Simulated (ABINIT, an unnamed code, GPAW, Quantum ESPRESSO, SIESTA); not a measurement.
**Code comparison for K₂Se (Fm-3m, 3 atoms in the cell)**

Self-consistent single point.

```yaml
crystal:
  lattice:
    - [0.00000, 3.83595, 3.83595]
    - [3.83595, 0.00000, 3.83595]
    - [3.83595, 3.83595, 0.00000]
  atoms:
    - { symbol: K, position: [0.25000, 0.25000, 0.25000] }
    - { symbol: K, position: [0.75000, 0.75000, 0.75000] }
    - { symbol: Se, position: [0.00000, 0.00000, 0.00000] }
```

Shared settings, as the unnamed code writes them: kpoints.mp_grid.grid = 1 1 1; scf.occupations.method = fixed. Potentials and cutoffs stand in the table.

```json
[
 {"code": "GPAW", "model": "LDA (Perdew-Wang 92), GPAW PAW datasets LDA (gpaw-data 1.0.1)", "pressure (GPa)": "-4.84", "cutoff": "550 eV"},
 {"code": "unnamed code", "model": "LDA (PW92), PAW files made with PBE", "pressure (GPa)": "-4.84", "cutoff": "default"},
 {"code": "ABINIT", "model": "LDA (PW92), norm-conserving pseudopotentials (PseudoDojo nc-sr-04 LDA standard)", "pressure (GPa)": "-4.85", "cutoff": "43 Ha"},
 {"code": "SIESTA", "model": "LDA PW92, numerical atomic orbitals DZP, PseudoDojo LDA standard norm-conserving potentials (rewritten from UPF to PSML)", "pressure (GPa)": "-4.32", "cutoff": "grid 350 Ry"},
 {"code": "Quantum ESPRESSO", "model": "LDA (PZ), GBRV 1.5 ultrasoft (LDA) pseudopotentials", "pressure (GPa)": "-5.54", "cutoff": "40 Ry"}
]
```

The spread over the programs that give each value: pressure within 1.22 GPa.

SIESTA uses small atom-centred bases, whose incompleteness enters pressures, forces and empty levels differently from a plane-wave cutoff. The unnamed code's pressure is given at a fixed set of plane waves, as the other plane-wave codes print theirs. The same LDA comes in different parametrisations, which differ slightly.

On the base mesh (8 8 8) the same programs gave: the unnamed code pressure -1.47 GPa, gap on the mesh 1.899 eV; Quantum ESPRESSO pressure -2.20 GPa, gap on the mesh 1.898 eV; ABINIT pressure -1.47 GPa; GPAW pressure -1.52 GPa; SIESTA pressure -1.55 GPa.

The values differ from the base mesh's, so the mesh still matters here: the table compares the programs at equal settings.

The starting cell comes from a database of computed structures (which also holds hypothetical and non-ambient phases and stackings), without a prior relaxation at this level.

Left out of this page: CP2K (on another mesh); Elk (not drawn, or without a comparable value); FLEUR (with a known weakness of the program).

Keys are those of the unnamed code.
